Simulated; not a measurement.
rock salt NaF, (001) cell, strained to ZrC (held in plane at the lattice of ZrC): strain +0.19 and +0.19 % in plane, -0.08 % along the normal after relaxing.

```yaml
crystal:
  lattice:
    - [3.32992, 0.00000, 0.00000]
    - [0.00000, 3.32992, 0.00000]
    - [0.00000, 0.00000, 4.69654]
  atoms:
    - { symbol: Na, position: [0.00000, 0.00000, 0.00000] }
    - { symbol: F, position: [0.50000, 0.50000, 0.00000] }
    - { symbol: Na, position: [0.50000, 0.50000, 0.50000] }
    - { symbol: F, position: [0.00000, 0.00000, 0.50000] }
```

Methods: PBE (plane waves to 420 eV, PAW); r2SCAN (plane waves to 500 eV, PAW); HSE06 (plane waves to 420 eV, PAW). Geometries and values that name no level are of the first. Scalar-relativistic, without spin–orbit coupling; PBE gaps are too small against experiment. Its k-point mesh 9×9×7, Fermi–Dirac width 0.01 eV. HSE06 ran on meshes of its own (6×6×4); its edges and gaps are taken over the mesh and over extra points off it, mostly where PBE has its edges.

All levels ran on one geometry.

| level | mesh | gap (eV) | valence edge over the mean potential (eV) | conduction edge (eV) |
|---|---|---|---|---|
| PBE | 9×9×7 | 6.07 | -1.34 | 4.74 |
| r2SCAN | 9×9×7 | 6.89 | -1.96 | 4.92 |
| HSE06 | 6×6×4 | ? | ? | ? |

**Question.** Some entries are withheld; supply them.

**Answer.** 
- HSE06, gap (eV): 8.22
- HSE06, valence edge over the mean potential (eV): -3.01
- HSE06, conduction edge (eV): 5.21
